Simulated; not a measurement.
**Sr under a change: x(Y) = 0.5, 4 atoms, I4_1/amd**

The reference is Sr in the fcc (Cu type) structure (space group Fm-3m, No. 225; a = 6.100 Å).

The other end (x = 1) is Y in the fcc (Cu type) structure (space group Fm-3m, No. 225; a model cell): 33.21 Å³/atom, gap zero; this end may not be an ambient phase.

Modification: a fraction x = 0.5 of the Sr sites is given to Y, ordered in a cell of 4 atoms (starting symmetry I4_1/amd) and fully relaxed.

The values are results of r2SCAN, without spin-orbit coupling, not measurements. Γ-centred 11×11×11 mesh, Fermi–Dirac width 0.05 eV, for the changed cell.

| quantity | base | changed | shift |
|---|---|---|---|
| volume per atom | 56.74 Å³ | 41.06 Å³ | -15.68 Å³ |
| density | 2.56 g/cm³ | 3.57 g/cm³ | +1.01 g/cm³ |
| shortest interatomic distance | 4.313 Å | 3.764 Å | -0.549 Å |
| band gap | zero | zero | – |
| mixing energy (to 0.01 eV only: unlike meshes or grids) | – | +0.24 eV/atom | – |
| deviation of the volume from the linear (Vegard-type) interpolation | – | -8.7 % | – |

Final structure:

```yaml
crystal:
  lattice:
    - [-3.07276, 3.07276, 4.34865]
    - [3.07276, -3.07276, 4.34865]
    - [3.07276, 3.07276, -4.34865]
  atoms:
    - { symbol: Y, position: [0.75000, 0.25000, 0.50000] }
    - { symbol: Sr, position: [0.25000, 0.75000, 0.50000] }
    - { symbol: Y, position: [0.00000, 0.00000, 0.00000] }
    - { symbol: Sr, position: [0.50000, 0.50000, 0.00000] }
```

Cost of the whole job for the changed cell (relaxation, final SCF and bands): very roughly 5 core-minutes.

Each cell is one ordered arrangement of few atoms, which overstates ordering effects compared with a random alloy. Stability against distortions was not tested. All final runs are without spin polarisation. SrY has a high density of states at the Fermi level and may be magnetic at this level. Under x(Y) = 0.5, 4 atoms, I4_1/amd the cell changed shape so far that it is another structure. This is not the structure that Y has at room temperature and ambient pressure.
